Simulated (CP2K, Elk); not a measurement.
A CP2K input for a self-consistent single point of AlFe (P1, 2 atoms in the cell) (DFT PBE, GPW, DZVP-MOLOPT-SR-GTH basis, GTH-PBE potentials (GTH_POTENTIALS)):

```
&GLOBAL
  PROJECT bulk
  RUN_TYPE ENERGY_FORCE
  PRINT_LEVEL LOW
&END GLOBAL
&FORCE_EVAL
  METHOD Quickstep
  STRESS_TENSOR ANALYTICAL
  &DFT
    BASIS_SET_FILE_NAME BASIS_MOLOPT
    POTENTIAL_FILE_NAME GTH_POTENTIALS
    UKS T
    MULTIPLICITY 6
    &QS
      METHOD GPW
      EPS_DEFAULT 1E-10
    &END QS
    &MGRID
      CUTOFF 600
      REL_CUTOFF 50
      NGRIDS 5
    &END MGRID
    &SCF
      SCF_GUESS ATOMIC
      EPS_SCF 1E-7
      MAX_SCF 100
      ADDED_MOS 9 9
      &DIAGONALIZATION
        ALGORITHM STANDARD
      &END DIAGONALIZATION
      &MIXING
        METHOD BROYDEN_MIXING
        ALPHA 0.2
        NBUFFER 8
        BETA 1.5
      &END MIXING
      &SMEAR ON
        METHOD GAUSSIAN
        SIGMA [eV] 0.136
      &END SMEAR
    &END SCF
    &KPOINTS
      SCHEME MONKHORST-PACK 7 7 7
    &END KPOINTS
    &XC
      &XC_FUNCTIONAL PBE
      &END XC_FUNCTIONAL
    &END XC
    &PRINT
      &MO
        EIGENVALUES T
        OCCUPATION_NUMBERS T
        NDIGITS 8
        FILENAME mo
        &EACH
          QS_SCF 0
        &END EACH
        ADD_LAST NUMERIC
      &END MO
      &MULLIKEN ON
      &END MULLIKEN
    &END PRINT
  &END DFT
  &SUBSYS
    &CELL
      A 2.78860000 0.00000000 0.00000000
      B 0.00000000 2.78860000 0.00000000
      C 0.00000000 0.00000000 2.78860000
      PERIODIC XYZ
    &END CELL
    &COORD
      SCALED
      Al       0.00287100    -0.00195200     0.00256200
      Fe       0.49712900     0.50195200     0.49743800
    &END COORD
    &KIND Al
      BASIS_SET DZVP-MOLOPT-SR-GTH-q3
      POTENTIAL GTH-PBE-q3
    &END KIND
    &KIND Fe
      BASIS_SET DZVP-MOLOPT-SR-GTH-q16
      POTENTIAL GTH-PBE-q16
      MAGNETIZATION 4
    &END KIND
  &END SUBSYS
  &PRINT
    &FORCES ON
    &END FORCES
    &STRESS_TENSOR ON
    &END STRESS_TENSOR
  &END PRINT
&END FORCE_EVAL
```

Problem. Give the Elk input for the same structure, mesh, smearing and functional.

Solution. This is the input that was run; spellings and numerical settings could be chosen otherwise.

```
tasks
  0

xctype
  20

spinpol
  .true.

reducebf
  0.5

rgkmax
  7.5

gmaxvr
  14.0

nxlo
  2

lorbcnd
  .true.

rmtscf
  0.94

lmaxi
  3

nempty
  10

stype
  0

swidth
  0.00499791

maxscl
  100

avec
    5.2696902711    0.0000000000    0.0000000000
    0.0000000000    5.2696902711    0.0000000000
    0.0000000000    0.0000000000    5.2696902711

atoms
  2
  'Al.in'
  1
  0.0028710000  -0.0019520000  0.0025620000    0.0 0.0 0.0
  'Fe.in'
  1
  0.4971290000  0.5019520000  0.4974380000    0.0 0.0 -1.0

ngridk
  7 7 7
```

Basis settings and potentials, where a program has them, do not carry over. This input uses DFT, PBE, all-electron FP-LAPW, Elk's shipped species files, APW+lo basis with extra local orbitals.

The starting cell comes from a database of computed structures (which also holds hypothetical and non-ambient phases and stackings), without a prior relaxation at this level. Its atoms were displaced at random from the sites of space group no. 221. For this run, on top of that: lattice scaled by 0.98.
